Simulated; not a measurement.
We consider AlB2-type AlB2, described by LDA (plane waves, PAW).

Numerical settings: plane-wave cutoff 520 eV, 24×24×18 k mesh (along the axes of the cell as run), Fermi–Dirac smearing 0.05 eV, scalar-relativistic PAW data made under PBE.

Computed at the level's own relaxed cell.

### Question
What does this level give for the lattice constant a, lattice parameter c and bulk modulus?

### Answer

* **lattice constant a**: 2.974 Å
* **lattice parameter c**: 3.231 Å
* **bulk modulus**: 192 GPa

The run finds no gap.

Measured, for comparison: lattice constant a 3.006 Å, lattice parameter c 3.255 Å, bulk modulus 170 ± 1 GPa (300 K, not corrected to a static lattice, Al-deficient sample, Al0.89B2; as tabulated in Loa et al. (2002), arXiv:cond-mat/0206051). Computed (rounded) less measured: lattice constant a -1.1 %, lattice parameter c -0.7 %, bulk modulus +13 %. A static lattice is as a rule a little smaller and stiffer than an uncorrected measurement, which narrows the difference in the lattice constant a, lattice parameter c and would widen misses of the other sign.

Note: the bulk modulus comes from volumes at which shape and atoms were relaxed.
